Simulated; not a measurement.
For ZrO₂ (Pnma, No. 62, 12 atoms in the cell; start mp-755089; a measured phase of this formula has another space group), LDA (PAW) gives:

```
Property               Result
---------------  ------------
cohesive energy  8.81 eV/atom
band gap              4.17 eV
```

Task: What does r²SCAN (PAW) give for the same quantities?

Result: 
- cohesive energy: 7.51 eV/atom (decreases by 1.30 eV/atom)
- band gap: 4.68 eV (increases by 0.51 eV)

Changes are worked out from the printed values. The cohesive energies refer to free atoms in different spin states: the Zr atom has a moment of 2 μB under LDA but 4 μB under r²SCAN (the real atom's ground state is a triplet, 2 μB), so part of the change in cohesive energy comes from the atom.

Unless a cell is named, each level is at its own relaxed cell (LDA 11.48, r²SCAN 11.94 Å³/atom).

Levels without +SOC have no spin–orbit coupling; where heavier elements are present it shifts gaps, mostly down, and can invert bands. Density-functional gaps are differences of (generalised) Kohn–Sham levels.

Caveats: the relaxation could not lower the start's symmetry, so the cell can be a saddle point above a distorted one (LDA, r²SCAN). The program's density-functional and Hartree–Fock values are scalar-relativistic unless marked +SOC, with PAW data made under PBE.

A start named mp-… is a Materials Project structure, which need not be a measured phase.
